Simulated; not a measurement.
Defect calculation: S on the P site (broken-bond start) in zinc-blende GaP

All values below come from PBE, PAW (plane waves to 420 eV). The supercell holds 64 host sites (2×2×2 repeats of a cell of 8 atoms), with a 2×2×2 shifted k-point sampling for the final energies. Sites at the start: the P site; started 0.95 Å off site, one bond broken. Energies of charged states are corrected for periodic images (point charge plus alignment at distant sites). Dielectric constants: PBE linear response of the host. Host gap at this level: 1.57 eV. A cell of this size leaves errors of a few tenths of an eV. PBE underestimates the host's gap, which shifts levels and can delocalise carriers. Spin–orbit coupling is left out. Each state is the lowest found from its start.

Formation energies E_f are given with the Fermi level at the valence-band maximum. Chemical conditions: Ga-rich (Δμ(P) = -0.86 eV, Δμ(S) = -1.33 eV, bounded by GaS (P6_3/mmc); only phases computed here count, gases as isolated molecules at 0 K); P-rich (Δμ(P) = 0.00 eV, Δμ(S) = -0.55 eV, bounded by Ga2S3 (Cc); only phases computed here count, gases as isolated molecules at 0 K). Reference phases: P: black phosphorus, S: S8 molecule in a box.

Charges with a result: +1, 0, −1. Others weren't obtained, and one of them could lie lower, also by skipping a charge.

```json
[
 {"charge": "+1", "moment (μB)": "not spin-polarised", "largest move off a lattice site (Å)": "0.09", "image correction with alignment (eV)": "0.13", "E_f, Ga-rich (eV)": "-0.31", "E_f, P-rich (eV)": "-0.22"},
 {"charge": "0*", "moment (μB)": "quenched", "largest move off a lattice site (Å)": "0.08", "image correction with alignment (eV)": "–", "E_f, Ga-rich (eV)": "–", "E_f, P-rich (eV)": "–"},
 {"charge": "−1*", "moment (μB)": "not spin-polarised", "largest move off a lattice site (Å)": "0.08", "image correction with alignment (eV)": "–", "E_f, Ga-rich (eV)": "–", "E_f, P-rich (eV)": "–"}
]
```

* At this level the carrier isn't localised at the defect: at charge 0 electrons occupy the conduction band; at charge −1 electrons occupy the conduction band. Such a state is shallow or no state of the defect, and this cell gives it no level.

Starting moments that weren't kept: charge 0 began with 1 μB and ended with 0.0.

No other site or start that was run ended lower by more than 0.1 eV.
